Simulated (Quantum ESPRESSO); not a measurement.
# Short convergence ladders for Mo₂N (Imm2, 6 atoms in the cell)

```xyz
6
Lattice="2.1342 2.1342 3.9870 -2.1342 2.1342 3.9870 -2.1342 -2.1342 3.9870" Properties=species:S:1:pos:R:3 pbc="T T T"
Mo     0.0000    -2.1342     3.9330
Mo     0.0000     0.0000     1.8895
Mo     0.0000     0.0000     6.0845
Mo     0.0000    -2.1342     0.1040
N     -2.1342     0.0000     1.9935
N      0.0000     0.0000     3.9870
```

Base method: PBEsol, GBRV 1.5 ultrasoft (PBESOL) pseudopotentials (plane waves; Quantum ESPRESSO 7.5).

Base settings: ecutwfc = 40 Ry; ecutrho = 320 Ry; occupations = smearing; smearing = gauss; degauss = 0.0073499 Ry; potentials = {Mo: mo_pbesol_v1.uspp.F.UPF, N: n_pbesol_v1.2.uspp.F.UPF}; K_POINTS = automatic 4 4 4 0 0 0; conv_thr = 1e-11 Ry.

The count of work is k-points × plane waves × bands × iterations; it is no time. Core times come from one kind of shared machine, to one figure; runs under 30 s give none.

**The plane-wave cutoff**

Moved along: ecutrho.

The second cell is the first with its lattice scaled by 0.98.

The mesh stays at the base's, so the ladder's end is converged at best in this setting alone.

Only quantities that move along the ladder and can be compared are tabulated.

```tsv
ecutwfc	free energy less the last step's (meV/atom)	energy of the compressed cell less the first (meV/atom)	pressure (GPa)	largest difference of a force vector from the last step's (eV/Å)	count of work / last	core time / last (rough)
14 Ry	3329.23	56.74	-144.17	0.601	0.063	–
18 Ry	1193.38	8.58	-47.81	0.079	0.091	–
22 Ry	535.88	-3.12	-30.84	0.038	0.13	0.1
28 Ry	117.87	2.03	-17.54	0.010	0.21	0.2
40 Ry	14.75	3.03	-9.22	0.001	0.36	0.4
80 Ry	0.00	3.03	-9.07	0.000	1.0	1
```

Coarsest ecutwfc that holds the free energy within 5 meV/atom: not settled: the last two steps still differ by 15 meV/atom, over half the tolerance, so the ladder does not show it.

Coarsest ecutwfc that holds the pressure within 0.5 GPa of the last step, with all finer ones: 40 Ry, at 0.36 of the last step's count of work and about 0.4 of the last step's time; the step before is off by 8.5 GPa.

Coarsest ecutwfc that holds the forces within 0.02 eV/Å of the last step, with all finer ones: 28 Ry, at 0.21 of the last step's count of work and about 0.2 of the last step's time; the step before is off by 0.038 eV/Å.

At the lowest cutoff the pressure lies 135 GPa under the last step's, the usual sign of Pulay stress in an incomplete plane-wave basis.

**The cutoff for other potential files**

Level: DFT, PBEsol, plane waves, PseudoDojo standard norm-conserving (PBESOL) pseudopotentials.

In this ladder: ecutrho = default; pseudopotentials = {Mo: Mo.upf, N: N.upf}.

The mesh stays at the base's, so the ladder's end is converged at best in this setting alone.

Only quantities that move along the ladder and can be compared are tabulated.

```csv
ecutwfc,free energy less the last step's (meV/atom),pressure (GPa),largest difference of a force vector from the last step's (eV/Å),count of work / last,core time / last (rough)
38 Ry,2336.08,-105.12,0.047,0.11,0.1
59 Ry,89.51,-17.11,0.013,0.22,0.2
85 Ry,0.99,-8.18,0.000,0.35,0.2
128 Ry,0.37,-8.18,0.000,0.69,0.5
170 Ry,0.00,-8.18,0.000,1.0,1
```

Coarsest ecutwfc that holds the pressure within 0.5 GPa of the last step, with all finer ones: 85 Ry, at 0.35 of the last step's count of work and about 0.2 of the last step's time; the step before is off by 8.9 GPa.

Coarsest ecutwfc that holds the free energy within 5 meV/atom of the last step, with all finer ones: 85 Ry, at 0.35 of the last step's count of work and about 0.2 of the last step's time; the step before is off by 90 meV/atom.

Coarsest ecutwfc that holds the forces within 0.005 eV/Å of the last step, with all finer ones: 85 Ry, at 0.35 of the last step's count of work and about 0.2 of the last step's time; the step before is off by 0.013 eV/Å.

At the lowest cutoff the pressure lies 96.9 GPa under the last step's, the usual sign of Pulay stress in an incomplete plane-wave basis.

**The relaxed cell against the cutoff**

On Mo₂N (I4_1/amd, 6 atoms in the cell): atoms on their sites.

In this ladder: calculation = vc-relax; tprnfor = default; tstress = default. Moved along: ecutrho.

The mesh stays at the base's, so the ladder's end is converged at best in this setting alone.

Only quantities that move along the ladder and can be compared are tabulated.

| ecutwfc | relaxed volume (Å³/atom) | relaxation steps | core time / last (rough) |
|---|---|---|---|
| 20 Ry | 10.980 | 5 | 0.2 |
| 28 Ry | 11.539 | 7 | 0.3 |
| 40 Ry | 11.786 | 7 | 0.4 |
| 48 Ry | 11.779 | 7 | 1 |

Coarsest ecutwfc that holds the relaxed volume within 0.059 Å³/atom of the last step, with all finer ones: 40 Ry, at about 0.4 of the last step's time; the step before is off by 0.24 Å³/atom.

At the lowest cutoff the cell relaxes to a volume 6.8 % smaller than at the highest.

On the base run: the starting cell comes from a database of computed structures (which also holds hypothetical and non-ambient phases and stackings), without a prior relaxation at this level. Its lattice was rescaled by up to half a per cent. One atom was moved a little off its site on purpose. Spin polarisation is off. Without a gap this mesh is coarse (it stands for a supercell whose shortest vector is 17 Å).
